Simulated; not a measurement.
The reference is P (space group Cmce, No. 64; layered, stacked along the Cartesian y axis; relaxed with 0.1 eV smearing).

```xyz
4
Lattice="1.6615 -5.0930 0.0000 1.6615 5.0930 0.0000 0.0000 0.0000 4.1579" Properties=species:S:1:pos:R:3 pbc="T T T"
P      1.6615    -4.0077     0.2973
P      1.6615     4.0077     3.8606
P      1.6615     1.0853     1.7817
P      1.6615    -1.0853     2.3762
```

Cartesian axes are those of the cell as printed.

All numbers come from PBE-D3(BJ), no SOC, earlier PAW set.

Now apply this change: an isotropic linear strain of +1.01 %; the atoms relax in the strained cell.

**Question.** Predict the stress tensor and what it implies for the stiffness.

**Answer.** Stress of the strained cell less that of the base (GPa, compression positive):
```
   -2.3     0.0     0.0
    0.0    -0.7     0.0
    0.0     0.0    -0.8
```

Then B = −ΔP/(ΔV/V₀) with ΔV/V₀ = 0.0306 gives secant stiffness values (nonlinear terms included at this strain): B (at held cell shape, above the free-shape value) ≈ 42 GPa.

No phonon test of stability was made.
